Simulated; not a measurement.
Consider MoS$_{2}$ in the 2H-MoS2 type structure (space group P6_3/mmc, No. 194; a = 3.173 Å, c = 12.437 Å; layered, stacked along the Cartesian z axis).

The other end (x = 1) is MoSe2 (space group P6_3/mmc, No. 194; layered, stacked along the Cartesian z axis): 20.64 Å³/atom, gap 0.98 eV.

Computed with r2SCAN+rVV10, without spin-orbit coupling.

Se replaces a fraction x of S; each row is one arrangement (x, atoms in the cell, starting space group or random), fully relaxed.

One change was made to it. Results:

The gap character (in this cell's own zone, which can be folded) amounts to indirect, Γ → Γ–X (63 % along); the band gap decreases by 0.15 eV (1.01 eV → 0.86 eV); the valence-band top at Γ (three highest levels, from the VBM) changes from 0.00, -1.13, -1.36 eV to 0.00, -0.99, -1.15 eV.

**Question.** What was done to the base?
A) x(Se) = 0.625, 12 atoms, P3m1
B) x(Se) = 0.75, 12 atoms, P2/m
C) x(Se) = 0.25, 12 atoms, Pmm2
D) x(Se) = 0.375, 12 atoms, P3m1
E) x(Se) = 0.5, 12 atoms, P3m1

**Answer.** C, x(Se) = 0.25, 12 atoms, Pmm2. For comparison, the band gap in the other runs: x(Se) = 0.75, 12 atoms, P2/m gives 0.92 eV; x(Se) = 0.625, 12 atoms, P3m1 gives 0.61 eV; x(Se) = 0.5, 12 atoms, P3m1 gives 0.64 eV; x(Se) = 0.375, 12 atoms, P3m1 gives 0.65 eV.

These are small ordered cells, not random alloys; other orderings at the same x differ. Whether these cells are dynamically stable was not tested. Labels are those of the standard path for the cell's own space group.
